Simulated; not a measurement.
Cell and atoms of liquid or glassy (it is in mid-quench) germanium selenide (Ge₂₄Se₃₆): The frame is taken from the quench, at a set temperature of 942 K (mean kinetic temperature of the ramp that ends there 914 K), run with the CHGNet potential and a short-range wall. The volume is set by the preparation, not predicted. It is a model cell: composition and starting density were chosen by hand, and all elements were melted together. Levels lie close to the Fermi energy in this frame, and no moments were tried. The stretch lasted under a few ps.

```
CELL_PARAMETERS angstrom
     11.98735     0.00000     0.00000
      0.00000    11.98735     0.00000
      0.00000     0.00000    11.98735
ATOMIC_POSITIONS crystal
  Ge 0.60384 0.03877 0.88960
  Ge 0.78055 0.42503 0.05162
  Ge 0.79054 0.31141 0.73902
  Ge 0.16697 0.12796 0.20417
  Ge 0.71337 0.39377 0.30621
  Ge 0.99306 0.33230 0.02396
  Ge 0.24303 0.55644 0.28864
  Ge 0.09382 0.81058 0.00888
  Ge 0.19709 0.53598 0.79823
  Ge 0.36791 0.96537 0.94630
  Ge 0.44757 0.54298 0.06070
  Ge 0.58716 0.34730 0.51705
  Ge 0.91130 0.85877 0.88912
  Ge 0.05730 0.36296 0.45333
  Ge 0.17639 0.92640 0.43621
  Ge 0.10286 0.12067 0.83184
  Ge 0.58114 0.89844 0.64393
  Ge 0.34157 0.07024 0.57870
  Ge 0.37626 0.76499 0.52595
  Ge 0.54384 0.62494 0.36023
  Ge 0.51233 0.36414 0.76876
  Ge 0.74473 0.93892 0.42662
  Ge 0.91370 0.95203 0.23900
  Ge 0.91841 0.77112 0.65592
  Se 0.39911 0.83538 0.72893
  Se 0.47941 0.43440 0.24849
  Se 0.70485 0.46441 0.83883
  Se 0.75541 0.15980 0.37021
  Se 0.78811 0.92290 0.07907
  Se 0.71901 0.75616 0.60654
  Se 0.68127 0.22186 0.20826
  Se 0.00664 0.81064 0.43873
  Se 0.14209 0.01546 0.01989
  Se 0.91624 0.98710 0.74456
  Se 0.40356 0.55033 0.81555
  Se 0.76928 0.80873 0.29435
  Se 0.13859 0.08501 0.53597
  Se 0.05953 0.53505 0.34086
  Se 0.45232 0.58202 0.53770
  Se 0.34201 0.72519 0.28668
  Se 0.43177 0.20883 0.42294
  Se 0.23883 0.43259 0.12935
  Se 0.19345 0.73304 0.55316
  Se 0.19224 0.64745 0.96846
  Se 0.53795 0.95958 0.07356
  Se 0.97293 0.23711 0.21285
  Se 0.04199 0.43280 0.63431
  Se 0.52156 0.96380 0.46472
  Se 0.26619 0.94212 0.25027
  Se 0.09065 0.82085 0.20902
  Se 0.94436 0.52073 0.10647
  Se 0.11780 0.34547 0.87332
  Se 0.82895 0.70006 0.82709
  Se 0.32909 0.24246 0.13792
  Se 0.87242 0.22069 0.93573
  Se 0.40417 0.13651 0.84165
  Se 0.64142 0.59692 0.08844
  Se 0.36364 0.28304 0.61737
  Se 0.63298 0.20276 0.67724
  Se 0.78657 0.45033 0.50026
```

These are PBE, scalar-relativistic without spin-orbit coupling, PAW (unnamed code default set, large-core Se) (plane waves to 420 eV) values and carry that method's errors. Sampling: one k-point at (1/4, 1/4, 1/4); Fermi-Dirac width 0.1 eV; no spin polarisation. One k-point is coarse where levels lie close to the Fermi energy, as here: forces can move by some tenths of an eV/Å on a denser mesh.

Question: What static pressure (without the ions' kinetic part) does the frame have on this sampling and cutoff?

Answer: 2.00 GPa

Question: What forces act on the atoms?

Answer: 
```tsv
atom	Fx	Fy	Fz
Ge1	-0.42	0.12	0.19
Ge2	-2.06	0.51	0.02
Ge3	1.32	0.35	-0.14
Ge4	-0.29	0.82	-0.24
Ge5	-0.15	1.56	-0.33
Ge6	1.62	1.23	2.05
Ge7	0.60	-0.76	0.34
Ge8	-1.11	0.22	-0.65
Ge9	0.14	-0.16	-0.79
Ge10	0.04	-0.37	0.03
Ge11	0.19	0.36	0.11
Ge12	0.01	0.04	0.33
Ge13	-0.02	0.67	2.39
Ge14	-0.24	-0.85	-0.06
Ge15	-0.43	-1.29	0.77
Ge16	-0.36	0.06	0.02
Ge17	-0.18	0.61	1.67
Ge18	0.60	0.39	0.49
Ge19	1.98	0.63	-0.07
Ge20	-0.30	-0.32	-0.75
Ge21	-0.23	0.06	0.47
Ge22	-0.58	1.06	1.87
Ge23	0.24	0.48	-0.01
Ge24	0.34	0.59	-0.45
Se25	0.47	0.02	-0.36
Se26	0.62	0.51	0.88
Se27	-0.59	-0.02	-0.09
Se28	0.51	-0.97	1.23
Se29	0.71	-0.21	-1.29
Se30	-0.46	-0.36	-1.06
Se31	-0.66	-0.46	-1.24
Se32	-0.22	0.35	-0.10
Se33	0.07	0.99	-0.78
Se34	0.40	0.09	-0.41
Se35	0.07	-0.28	0.35
Se36	-0.08	-1.36	-1.20
Se37	-0.50	0.94	0.16
Se38	-0.42	0.72	0.19
Se39	0.58	-0.89	0.24
Se40	0.91	0.04	-0.17
Se41	-0.64	0.61	0.85
Se42	-0.22	-1.14	-0.82
Se43	-2.22	0.34	0.28
Se44	0.65	0.05	0.74
Se45	-0.46	0.33	-0.85
Se46	0.94	-0.24	-0.47
Se47	-0.17	0.38	0.39
Se48	0.30	-0.69	-0.80
Se49	0.83	0.56	0.30
Se50	-0.92	-1.09	-0.48
Se51	0.18	-0.29	-0.64
Se52	0.70	-0.08	-0.17
Se53	-0.29	-1.08	0.74
Se54	-0.66	0.39	0.17
Se55	-1.40	-1.65	-1.25
Se56	0.60	-0.36	0.52
Se57	0.62	-0.13	-0.14
Se58	-0.21	0.04	-1.29
Se59	0.11	-0.50	-0.41
Se60	0.14	-0.57	-0.24
```
(forces in eV/Å)
